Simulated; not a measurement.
Take Ba2TiO4 (space group P4/mmm, No. 123; a = 3.928 Å, c = 8.544 Å; a cell from a computed database, its experimental status unchecked) as the base.

Levels (PAW): r2SCAN+rVV10 (500 eV, without spin-orbit coupling); HSE06 (420 eV, no SOC).

Its gap is 2.36 eV with r2SCAN+rVV10 and 3.39 eV with HSE06.

Now apply this change: cell and atoms relaxed at a pressure of 3 GPa.

With r2SCAN+rVV10 the gap becomes 2.29 eV.

**Question.** If the HSE06 correction stayed the same, what would the HSE06 gap be, and what does the HSE06 run give?

**Answer.** A rigid correction of +1.03 eV gives 3.32 eV. The HSE06 run gives 3.40 eV, so the correction itself changes by +0.08 eV.

Single points use the geometry relaxed with r2SCAN+rVV10. HSE06 gaps are upper bounds (no full band path). Load acts through the strain it causes; cell and atoms are relaxed under it. Stability against distortions was not tested. The final runs are not spin-polarised.
